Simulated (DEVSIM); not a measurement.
System: TiN/La2O3/p-Ge capacitor, at 250 K.

| layer (left to right) | material | thickness (nm) | Na (cm⁻³) |
|---|---|---|---|
| 1 | La2O3 | 4.30 | - |
| 2 | Ge | 15000 | 1.6e15 |

Metal gate on the left, work function 4.7 eV. Fixed charge at the semiconductor interface 2e12 cm⁻² (in units of +e); interface traps 1.3e10 cm⁻² eV⁻¹, uniform in energy, neutral level at 0.5 of the gap above the valence band.

Constants are typed, rounded textbook-type inputs, not results; the design itself was drawn at random and stands for no fabricated device. Values at 300 K; Nc and Nv go as T^1.5, mobilities as T to minus their exponent, the gap by Varshni's rule with the affinity fixed.

```
parameter         La2O3        Ge
----------------  -----  --------
gap (eV)            5.8     0.664
affinity (eV)       1.8         4
permittivity         27        16
Nc (cm⁻³)             -   1.04e19
Nv (cm⁻³)             -      6e18
Varshni α (eV/K)      -  0.000477
Varshni β (K)         -       235
```

DEVSIM, 1D Poisson equation in equilibrium, Boltzmann statistics, complete ionisation; no quantum confinement or tunnelling. Metal contacts follow the ideal Schottky-Mott rule: no Fermi-level pinning, no interface dipoles.

The temperature was swept, all else fixed.

| temperature (K) | minimum of the low-frequency capacitance (μF/cm²) | flat-band voltage (V) | threshold voltage (band bending 2φF) (V) |
|---|---|---|---|
| 250 | 0.0306 | 0.13 | 0.46 |
| 300 | ? | 0.19 | ? |
| 350 | 0.0699 | 0.25 | 0.37 |
| 400 | 0.144 | 0.30 | 0.34 |
| 450 | 0.263 | 0.32 | 0.34 |
| 500 | 0.427 | 0.34 | 0.34 |

**Question.** Complete the blanks.

**Answer.** 
- 300, minimum of the low-frequency capacitance (μF/cm²): 0.0413
- 300, threshold voltage (band bending 2φF) (V): 0.42
